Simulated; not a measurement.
Terminations of the (100) surface of germanium, measured from the surface '1 pair of surface atoms bonded, H on every dangling bond'. Atoms come from or go to: B: alpha boron, Br: ½ Br2(g), Cl: ½ Cl2(g), Ga: alpha gallium, Ge: germanium, H: ½ H2(g), Si: silicon, Sn: beta tin. ΔE is the energy of forming the row's surface from that one (negative: more stable at these reservoirs); the vacuum level's shift is aligned on the shared bottom. No zero-point or thermal terms. These are constructed structures in small cells; real faces may alloy, dewet or reconstruct in larger ones, and not all known structures of the face are among them. Slabs of about 17 Å with all that they carry, Fermi-Dirac smearing of 0.025 eV. Bottom of the slabs: built like the top, H on every dangling bond, free. Relaxed from the named starts with such symmetry as they have, on meshes of like density; energies extrapolated to zero smearing; no spin-orbit coupling, no U. Spin-polarised runs, if any, are marked in brackets, and their order is one that fits the cell; the others ran without spin. Where a second, spin-polarised start was run, the lower counts. A dash marks a value that is undefined for that row (no clear gap, or no work function of a gapped slab) or was not read reliably on its mesh.

The numbers are results of PBE (plane waves to 420 eV, PAW), not measurements.

```
surface                                                                                                                                                                     atoms added per 1x1  ΔE per 1x1 (eV)  shift of the vacuum level (eV)  work function (eV)…
--------------------------------------------------------------------------------------------------------------------------------------------------------------  -------------------------------  ---------------  ------------------------------  ------------------…
1 pair of surface atoms bonded, Sn on one of 2 surface atoms, no caps                                                                                                    -0.5 Ge, -1 H, +0.5 Sn             0.43                           -0.07                4.19…
1 pair of surface atoms bonded, B on one of 2 atoms under the surface, Cl on every dangling bond (like top atoms buckled by 0.6 Å) [spin start, no net moment]     +0.5 B, +1 Cl, -0.5 Ge, -1 H            -0.64                            1.89                6.52…
1 pair of surface atoms bonded, H on every dangling bond                                                                                                                                   none             0.00                            0.00                   –…
1 pair of surface atoms bonded, Br on every dangling bond                                                                                                                           +1 Br, -1 H            -1.14                            1.18                   –…
1 pair of surface atoms bonded, Sn on one of 2 surface atoms, H on every dangling bond                                                                                         -0.5 Ge, +0.5 Sn             0.11                            0.00                   –…
1 pair of surface atoms bonded, Si on one of 2 atoms under the surface, Cl on every dangling bond                                                                 +1 Cl, -0.5 Ge, -1 H, +0.5 Si            -1.36                            1.55                   –…
1 pair of surface atoms bonded, Ga on one of 2 surface atoms (three bonds, no cap there), Cl on every dangling bond elsewhere                                   +0.5 Cl, +0.5 Ga, -0.5 Ge, -1 H                ?                            0.79                   –…
1 pair of surface atoms bonded, B on one of 2 surface atoms (three bonds, no cap there), Cl on every dangling bond elsewhere                                     +0.5 B, +0.5 Cl, -0.5 Ge, -1 H                ?                            1.19                   –…
1 pair of surface atoms bonded, Si on the surface atoms and those under them, no caps                                                                                        -2 Ge, -1 H, +2 Si             0.92                            0.22                   –…
1 pair of surface atoms bonded, Sn on one of 2 atoms of the third shell, Cl on every dangling bond                                                                +1 Cl, -0.5 Ge, -1 H, +0.5 Sn            -1.36                            1.48                   –…
1 pair of surface atoms bonded, Sn on one of 2 atoms under the surface, Cl on every dangling bond (like top atoms buckled by 0.5 Å)                               +1 Cl, -0.5 Ge, -1 H, +0.5 Sn            -1.30                            1.49                   –…
unpaired: 0 pairs of surface atoms bonded, no caps (1 Ge–Ge bonds formed; like top atoms buckled by 0.8 Å)                                                                                 -1 H             0.51                            0.05                   –…
```

**Question.** What belongs in the gaps?

**Answer.** 
- 1 pair of surface atoms bonded, Ga on one of 2 surface atoms (three bonds, no cap there), Cl on every dangling bond elsewhere, ΔE per 1x1 (eV): -0.58
- 1 pair of surface atoms bonded, B on one of 2 surface atoms (three bonds, no cap there), Cl on every dangling bond elsewhere, ΔE per 1x1 (eV): 0.29
